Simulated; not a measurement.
Consider Mg3Sb2 (space group P-3m1, No. 164; a = 4.569 Å, c = 7.250 Å). Axes: x lies along a and z along c of the hexagonal cell.

All numbers come from plane-wave PAW DFT at the r2SCAN level (unnamed code 500 eV), spin-orbit coupling left out, earlier PAW set.

For the base:

| Quantity | Value |
|---|---|
| Gap character | indirect, Γ → K |
| Hole mass | 0.084 mₑ along c, 1.1 mₑ across (at Γ) |

Modification: tensile biaxial strain of 1.88 % in the plane normal to [001], as in epitaxy on a mismatched substrate; the out-of-plane cell vector and the atoms relax.

### Question
What happens to the gap character?

### Answer
The gap character changes from indirect, Γ → K to indirect, Γ → a low-symmetry point near k = (0, 0.417, -0.286) in the run's primitive reciprocal basis (the lowest point on the k-mesh, not a refined minimum).

### Question
What does the calculation give for the hole mass after the change?

### Answer
The hole mass becomes 0.083 mₑ out of plane, 0.91 mₑ in plane (at Γ) (base: 0.084 mₑ along c, 1.1 mₑ across (at Γ)).

The band edges are located on a Γ-centred 12 × 12 × 7 mesh, which holds K exactly but can miss the bottom of a valley lying between its points, so the strain at which the minimum switches is not settled here. With Sb present, leaving out spin-orbit coupling can change the band edges. Masses are band curvatures over ±0.01 Å⁻¹ around the edge. No phonon test of stability was made.
